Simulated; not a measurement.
For LiAlO2 (R-3m, No. 166; cell taken from a computed entry), LDA (PAW) gives:

equilibrium lattice constant a: 2.772 Å
c axis length: 13.944 Å

What does r²SCAN-D4 (PAW) give for the same quantities?


- lattice constant a: 2.790 Å (grows by 0.6 %)
- lattice parameter c: 14.091 Å (increases by 1.1 %)

Changes are worked out from the printed values.

Unless a cell is named, each level is at its own relaxed cell (LDA 7.73, r²SCAN-D4 7.92 Å³/atom).

Caveats: the relaxation could not lower the start's symmetry, so the cell can be a saddle point above a distorted one (LDA, r²SCAN-D4). The program's density-functional and Hartree–Fock values are scalar-relativistic unless marked +SOC, with PAW data made under PBE.
